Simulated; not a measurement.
System: SrTe (Pm-3m, No. 221, 2 atoms in the cell; start mp-10653; a measured phase of this formula has another space group). Method: HSE06 (plane waves, PAW).

Settings: plane-wave cutoff 520 eV, 6×6×6 k mesh, scalar-relativistic PAW data made under PBE.

Cell (relaxed at this level):

SrTe has the cubic space group Pm-3m (No. 221), the CsCl type structure, Pearson symbol cP2. Conventional cell: a = 4.068 Å, b = 4.068 Å, c = 4.068 Å, α = 90.00°, β = 90.00°, γ = 90.00°. Sr on 1a has 8 Te at 3.523 Å (cubic). Te on 1b is surrounded by 8 Sr at 3.523 Å (cubic). (Neighbours: up to the widest gap in distance over summed covalent radii, below 1.35, at either atom; cation-cation and far metal-metal contacts left out.)

Problem. What does this level give for the Voigt–Reuss–Hill bulk modulus, polycrystal shear modulus (Hill average), Young modulus and Poisson ratio?

Solution. 
- Voigt–Reuss–Hill bulk modulus = 37.9 GPa
- polycrystal shear modulus (Hill average) = 14.4 GPa
- Young modulus = 38.3 GPa
- Poisson ratio = 0.332

Note: the relaxation could not lower the start's symmetry, so the cell can be a saddle point above a distorted one.

Elastic constants are with the ions relaxed.

Spin–orbit coupling is not included.

The computed numbers hold no vibrational or temperature effects.

It cost around 40 core-minutes (rough) of CPU time.

A start named mp-… is a Materials Project structure, which need not be a measured phase.
